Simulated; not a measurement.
Start from ZnSe in the zinc blende structure (space group F-43m, No. 216; a = 5.7330 Å). Axes: x, y, z lie along the cube axes.

One thing is altered: the cell is stretched by 1.39 % along y with no lateral relaxation, atoms relaxed at fixed cell.

Levels (PAW): PBE (420 eV, scalar-relativistic without spin-orbit coupling); r2SCAN (500 eV, no spin-orbit coupling); HSE06 (420 eV, no spin-orbit coupling); PBE+SOC (420 eV, spin-orbit coupling included).

At the geometry relaxed with PBE, these levels gave the following band gaps, in shuffled order: (a) 0.96 eV, (b) 1.64 eV, (c) 2.18 eV, (d) 1.08 eV.

### Question
Match each gap to its level.

### Answer
(a) PBE+SOC; (b) r2SCAN; (c) HSE06; (d) PBE.

Single points use the geometry relaxed with PBE. The spin-orbit shifts are approximate. The cells carry an imposed strain or load. No phonon test of stability was made.
